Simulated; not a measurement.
Output of an unnamed-code run (abridged):

```
WARN dft: RAYON_NUM_THREADS=1 ignored (pool sized by the plan → 1); use --threads N
Pseudopotentials: kind: paw
Pseudopotential: Cs, paw, valence charge 9
Pseudopotential: Rb, paw, valence charge 9
Pseudopotential: Au, paw, valence charge 19
Pseudopotential: Cl, paw, valence charge 7
Crystal: 10 atoms, lattice volume = 356.757 Å³
Basis set: ecut = 420.4159175005146 eV, 6879 PW (Γ)
Bands: 55, of which v1, the nominal top of the filled ones, is band 44 counted from 1 (43 counted from 0)
Symmetry: 48 space group operations
Space group: Fm-3m (ITA 225), of the structure as read, at distance tolerance 7.1e-5 Å
Magnetic group: BNS 225.116 (UNI 1618), of the structure as read, at distance tolerance 7.1e-5 Å
k-points: 4 of 27
PAW frozen core: Cs, regenerated for the run's functional, and the local potential with it
PAW frozen core: Rb, regenerated for the run's functional, and the local potential with it
PAW frozen core: Au, regenerated for the run's functional, and the local potential with it
PAW frozen core: Cl, regenerated for the run's functional, and the local potential with it
Initial density: superposition of atomic densities (chi_scale 0.1, normalization cell, long waves kept (reshape's long-wave potential 0.03 eV rms))
Starting moments: Σ|m| = 1 μB on 1 of 10 sites
Initial wavefunctions: pseudopotential atomic-orbital guess
Eigensolver: davidson
Functional: x = slater, c = lda
SCF iter   1: F=—  HF=-33330.722281 eV  |F-HF|=—  |Δ(HF+E_count)|=         —  Δρ=3.04e-2 (↑3.04e-2 ↓2.72e-2)  dr2=3.72e1  dr2_m=1.66e-1  M=0.969 μB ∫|m|=0.983 μB  β_m=0.30  ethr=3.10e-3  ⟨swp⟩=9.6  Hψ=2029  notcnv=0
all-band conjugate gradients solve this SCF's bands
preconditioner: auto → Kerker (q_TF=auto, 2.161 Å⁻¹)
spin=Collinear: Kerker preconditioning applied to the charge; magnetization (m = ρ↑ − ρ↓) channel mixes plain (no charge-response kernel on spin).
SCF iter   2: F=—  HF=-33326.444642 eV  |F-HF|=—  |Δ(HF+E_count)|=    4.28e0  S|Δr|=    0.00e0  Δρ=1.70e-2 (↑1.70e-2 ↓1.66e-2)  dr2=1.55e1  dr2_m=9.62e-2  M=1.039 μB ∫|m|=1.052 μB  β_m=0.30  ethr=3.10e-3  ⟨swp⟩=3.0  Hψ=1016  notcnv=0  defer=5
spin-set hold released at iteration 2 (site moments show no strong build)
   [... lines left out ...]
SCF iter  16: F=—  HF=-33321.826429 eV  |F-HF|=—  |Δ(HF+E_count)|=   3.58e-6  S|Δr|=    0.00e0  Δρ=2.84e-6 (↑2.84e-6 ↓2.39e-6)  dr2=9.64e-8  dr2_m=1.37e-8  M=0.579 μB ∫|m|=0.604 μB  β_m=0.97  ethr=1.14e-10  ⟨swp⟩=13.5  Hψ=2891  notcnv=0
SCF iter  17: F=—  HF=-33321.826429 eV  |F-HF|=—  |Δ(HF+E_count)|=   1.54e-7  S|Δr|=    0.00e0  Δρ=9.37e-7 (↑9.37e-7 ↓5.68e-7)  dr2=1.87e-8  dr2_m=4.44e-10  M=0.569 μB ∫|m|=0.593 μB  β_m=0.98  ethr=1.10e-10  ⟨swp⟩=6.2  Hψ=1904  notcnv=0
SCF iter  18: F=—  HF=-33321.826429 eV  |F-HF|=—  |Δ(HF+E_count)|=  2.04e-10  S|Δr|=    0.00e0  Δρ=2.91e-7 (↑2.91e-7 ↓2.23e-7)  dr2=1.10e-9  dr2_m=1.28e-10  M=0.569 μB ∫|m|=0.594 μB  β_m=0.99  ethr=2.12e-11  ⟨swp⟩=3.0  Hψ=1182  notcnv=0
SCF iter  19: F=-33321.826429 eV  HF=-33321.826429 eV  |F-HF|=7.28e-12  |Δ(HF+E_count)|=   1.78e-9  S|Δr|=    0.00e0  Δρ=4.70e-8 (↑4.70e-8 ↓3.77e-8)  dr2=3.81e-11  dr2_m=8.79e-13  M=0.570 μB ∫|m|=0.595 μB  ethr=1.25e-12  ⟨swp⟩=3.0  Hψ=1178  notcnv=0
SCF 1 converged in 19 iterations: F = -33321.826429 eV  dr2 = 3.81e-11
Stability not checked (fill_not_monotonic)
SCF converged after 19 iterations
Magnetization: 0.5703 μB (44.2851 up, 43.7149 down)
Absolute magnetization: 0.5947 μB (∫|ρ↑−ρ↓|, with the PAW one-centre terms)
Spin contamination: 0.0002 ħ² per cell (⟨S²⟩ above its minimum at these occupations)
Per-site moments (μB) at R_I (Å): [(-0.00025659370125242093, 1.6463297143426054), (-0.0002565937012526156, 1.6463297143426057), (0.00909152310682152, 1.2812138252099998), (0.20646799691518938, 1.0408352997900001), (0.04663309590033159, [...]
Free energy (F): -33321.826429 eV
Harris-Foulkes:  -33321.826429 eV  (|F-HF|=7.28e-12)
Internal energy: -33321.714181 eV  (E = F + TS)
E sigma→0 (E₀):  -33321.789013 eV
Entropy (-TS):   -0.112248 eV (-11.225 meV/atom)
Fermi energy:    2.609240 eV
--- Per-component energies (eV) ---
  E_band       = -884.926012
  E_kinetic    = 2037.787979
  E_local      = -7342.468652  (includes V_loc(G=0)·N_el)
  E_nonlocal   = 505.785463
  E_hartree    = 2869.930421
  E_xc         = -1330.800322
  E_vxc        = -1385.419282  (∫ρ·V_xc dr)
  E_paw        = -25502.808153  (= ΣΔE_a)
  E_vpaw       = -440.473953  (= ΣTr[D̂ρ^β])
  E_aug_tail   = 0.001884  (compensation charges beyond the density's cutoff)
  E_ewald      = -4561.620840
  E_core_change = 2.478040  (= ΣΔE_core)
  E_smearing   = -0.112248  (= −TS)
  E_closure    = 0.000000  (closes the sum)
  Σ components = -33321.826429   (vs F -33321.826429, Δ=0.00e0)
--- Forces (eV/Å), atoms counted from 1 ---
  atom   1  Cs     0.00000000    -0.00000000    -0.00000000
  atom   2  Cs     0.00000000    -0.00000000     0.00000000
  atom   3  Rb    -0.00000000     0.00000000    -0.00000000
  atom   4  Au    -0.00000000     0.00000000     0.00000000
  atom   5  Cl    -0.35412949    -0.00000000    -0.00000000
  atom   6  Cl     0.35412949    -0.00000000     0.00000000
  atom   7  Cl    -0.00000000    -0.35412949     0.00000000
   [... lines left out ...]
--- Stress (GPa, compression-positive) ---
       -2.917187       0.000000       0.000000
        0.000000      -2.917187       0.000000
       -0.000000      -0.000000      -2.917187
  P = ⅓ Tr σ = -2.9172 GPa (-29.172 kbar)
  The stress holds the Pulay correction. Without it, at fixed plane waves, as pw.x and ABINIT print it: P = -2.9208 GPa
--- Band table (eV; the first three rows and the last of 8) ---
  k-point 0 ↑: bands = ["-103.0655", "-54.3648", "-54.3648", "-54.3648", "-22.8476", "-17.9809", "-17.9756", "-11.7228", "-11.3351", "-11.3351", "-11.3351", "-11.2710", "-11.2710", "-7.0107", "-7.0107", "-7.0107", "-4.7693", "-4.7693", "-4.7693", [...]
  k-point 1 ↑: bands = ["-103.0655", "-54.3648", "-54.3648", "-54.3648", "-22.8476", "-17.9794", "-17.9768", "-11.7307", "-11.3305", "-11.3227", "-11.3227", "-11.2848", "-11.2848", "-7.0348", "-7.0133", "-7.0133", "-4.7419", "-4.7419", "-4.7128", [...]
  k-point 2 ↑: bands = ["-103.0655", "-54.3648", "-54.3648", "-54.3648", "-22.8476", "-17.9794", "-17.9768", "-11.7147", "-11.3390", "-11.3390", "-11.3161", "-11.3060", "-11.2695", "-7.0185", "-7.0084", "-7.0084", "-4.7376", "-4.7376", "-4.7026", [...]
  k-point 3 ↓: bands = ["-102.9432", "-54.2239", "-54.2239", "-54.2239", "-22.8402", "-17.9781", "-17.9781", "-11.6635", "-11.2837", "-11.2701", "-11.2695", "-11.2384", "-11.2263", "-7.0151", "-7.0005", "-6.9953", "-4.7201", "-4.7172", "-4.7084", [...]
```

The structure:

```xyz
10
Lattice="0.0000 5.6292 5.6292 5.6292 0.0000 5.6292 5.6292 5.6292 0.0000" Properties=species:S:1:pos:R:3 pbc="T T T"
Cs     8.4438     8.4438     8.4438
Cs     2.8146     2.8146     2.8146
Rb     5.6292     5.6292     5.6292
Au     0.0000     0.0000     0.0000
Cl     2.5232     5.6292     5.6292
Cl     8.7352     5.6292     5.6292
Cl     5.6292     2.5232     5.6292
Cl     5.6292     8.7352     5.6292
Cl     5.6292     5.6292     2.5232
Cl     5.6292     5.6292     8.7352
```
Moments meant for the start (each program seeds them in its own way; μB, in the order of the atoms Cs Cs Rb Au Cl Cl Cl Cl Cl Cl): 0.0 0.0 0.0 1.0 0.0 0.0 0.0 0.0 0.0 0.0.

Task: Reconstruct the input of this run.

Result: Other spellings and defaults could give the same log, and not every line can be read from it. The input that was run (DFT, LDA (PW92), plane waves, default PAW files made with PBE):

Unnamed-code input:
```yaml
# Cs2RbAuCl6
crystal:
  lattice:
    - [0.000000, 5.629210, 5.629210]
    - [5.629210, 0.000000, 5.629210]
    - [5.629210, 5.629210, 0.000000]
  atoms:
    - { symbol: Cs, position: [0.750000, 0.750000, 0.750000] }
    - { symbol: Cs, position: [0.250000, 0.250000, 0.250000] }
    - { symbol: Rb, position: [0.500000, 0.500000, 0.500000] }
    - { symbol: Au, position: [0.000000, 0.000000, 0.000000], spin: 1.0 }
    - { symbol: Cl, position: [0.775880, 0.224120, 0.224120] }
    - { symbol: Cl, position: [0.224120, 0.775880, 0.775880] }
    - { symbol: Cl, position: [0.224120, 0.775880, 0.224120] }
    - { symbol: Cl, position: [0.775880, 0.224120, 0.775880] }
    - { symbol: Cl, position: [0.224120, 0.224120, 0.775880] }
    - { symbol: Cl, position: [0.775880, 0.775880, 0.224120] }
basis:
  ecutwfc: 30.9 Ry
kpoints:
  mp_grid: { grid: [3, 3, 3] }
hamiltonian:
  xc: lda
  pseudopotentials: { kind: paw }
magnetization:
  spin_polarized: true
scf:
  occupations: { method: cold, width: 0.02 Ry }
output:
  forces: true
  eigenvalues: true
  stress: true
```

The starting cell comes from a database of computed structures (which also holds hypothetical and non-ambient phases and stackings), without a prior relaxation at this level. Spin-orbit coupling is off. The cell's moment fell from 1 μB at the start to 0.57 μB, spread over Au and Cl. This is a partly polarised state with partly filled levels, which depends on the smearing and need not be the lowest. The unnamed code's pressure includes its estimate of the finite-basis (Pulay) stress. The run gives no clean gap (levels at the Fermi energy touch, overlap or are partly filled at this smearing), which alone does not show that the compound is a metal.

The unnamed code is a first-principles code.
